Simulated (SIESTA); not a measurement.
Worked example: relaxation of the atoms of zinc-blende AlSb (F-43m, lowered to R3m by the starting displacement; 2 atoms in the cell, lattice held fixed) in SIESTA.

Level of theory: GGA PBE, numerical atomic orbitals DZP, PseudoDojo PBE standard norm-conserving potentials (rewritten from UPF to PSML) in SIESTA.

The change in words: one atom moved by 0.15 angstrom; MD.TypeOfRun: default → FIRE; MD.Steps: default → 40; MD.MaxForceTol: default → 0.01 eV/Ang. Reference geometry:
```yaml
crystal:
  lattice:
    - [0.00000, 3.06079, 3.06079]
    - [3.06079, 0.00000, 3.06079]
    - [3.06079, 3.06079, 0.00000]
  atoms:
    - { symbol: Al, position: [0.00000, 0.00000, 0.00000] }
    - { symbol: Sb, position: [0.25000, 0.25000, 0.25000] }
```

Reference input (self-consistent single point, DFT, GGA PBE, numerical atomic orbitals DZP, PseudoDojo PBE standard norm-conserving potentials (rewritten from UPF to PSML)): XC.functional = GGA; XC.authors = PBE; potentials = PseudoDojo PBE standard; PAO.BasisSize = DZP; PAO.EnergyShift = 0.005 Ry; MeshCutoff = 350 Ry; kgrid.MonkhorstPack = 7 7 7; OccupationFunction = FD; ElectronicTemperature = 116.05 K; MaxSCFIterations = 150; SCF.Mixer.Method = Pulay; SCF.Mixer.Weight = 0.1. This run's input differs from it in these lines:

```diff
@@ -18,3 +18,3 @@
 %block AtomicCoordinatesAndAtomicSpecies
-     0.000000000    0.000000000    0.000000000  1
+     0.086601992    0.086601992    0.086601992  1
      1.530395000    1.530395000    1.530395000  2
@@ -41,2 +41,5 @@
 Diag.ParallelOverK           true
+MD.TypeOfRun                 FIRE
+MD.Steps                     40
+MD.MaxForceTol               0.01 eV/Ang
 WriteForces                  true
```

Output (repeated stretches shortened):

```
        iscf     Eharris(eV)        E_KS(eV)     FreeEng(eV)     dDmax    Ef(eV) dHmax(eV)
   scf:    1    -2535.709975    -2537.011993    -2537.011993  1.553072 -4.071571  1.205895
   scf:    2    -2537.022024    -2537.017049    -2537.017049  0.007481 -4.177074  1.040246
   scf:    3    -2537.045258    -2537.032629    -2537.032629  0.040187 -4.295356  0.088574
   scf:    4    -2537.033424    -2537.033113    -2537.033113  0.004778 -3.809231  0.044083
   scf:    5    -2537.032999    -2537.033075    -2537.033075  0.002855 -3.747596  0.055578
   scf:    6    -2537.033182    -2537.033146    -2537.033146  0.002370 -3.776802  0.001948
   scf:    7    -2537.033146    -2537.033146    -2537.033146  0.000219 -3.773777  0.002756
   scf:    8    -2537.033146    -2537.033146    -2537.033146  0.000030 -3.774078  0.002132
   scf:    9    -2537.033146    -2537.033146    -2537.033146  0.000061 -3.775382  0.000004
   scf:   10    -2537.033146    -2537.033146    -2537.033146  0.000000 -3.775382  0.000004
SCF Convergence by DM+H criterion
max |DM_out - DM_in|         :     0.0000001119
max |H_out - H_in|      (eV) :     0.0000038439
SCF cycle converged after 10 iterations

Using DM_out to compute the final energy and forces

siesta: E_KS(eV) =            -2537.0331

siesta: E_KS - E_eggbox =     -2537.0331

siesta: Atomic forces (eV/Ang):
     1   -0.944571   -0.944571   -0.944571
     2    0.944272    0.944272    0.944272
   Tot   -0.000299   -0.000299   -0.000299
   Max    0.944571
   Res    0.944421    sqrt( Sum f_i^2 / 3N )
   Max    0.944571    constrained

Stress tensor Voigt[x,y,z,yz,xz,xy] (kbar):      -35.47      -35.47      -35.47      -26.11      -26.11      -26.11
(Free)E + p*V (eV/cell)    -2535.7634
Target enthalpy (eV/cell)    -2537.0331
FIRE: No of elements:      6

   [... lines left out ...]
outcell: Cell volume (Ang**3)        :     57.3496
        iscf     Eharris(eV)        E_KS(eV)     FreeEng(eV)     dDmax    Ef(eV) dHmax(eV)
siesta: FreeEng =     -2537.147371
siesta: Cell volume =         57.349627 Ang**3
siesta:          29.96826290         29.98182163  kBar
   [... lines left out ...]
               5dxz    5dx2-y2
   2 14.542   1.261   0.237   0.368   0.368   0.368   0.557   0.557   0.557
              1.998   1.998   2.003   1.998   2.003   0.062   0.062   0.043

              0.062   0.043

mulliken: Qtot =       18.000

Mulliken Atomic Populations:
Atom #   charge [q] valence [e]  Species
     1    -0.457582    3.457582  Al
     2     0.457582   14.542418  Sb
 Total    -0.000000
```

The run converged. 

Summary of the result:
Free energy E − TS: -2537.1474 eV
Top of the valence band (on the code's own zero): -4.72 eV
Gap on the k-point mesh: 1.26 eV
Pressure: 3.00 GPa
Relaxation steps: 18

The starting cell has typed, rounded lattice constants, without a prior relaxation at this level. Its lattice was rescaled by up to half a per cent. For this run, on top of that: one atom moved by 0.15 angstrom. Spin-orbit coupling is off. Values carry the incompleteness of an atom-centred basis.

Cost on one core of a shared machine: roughly 3 min.
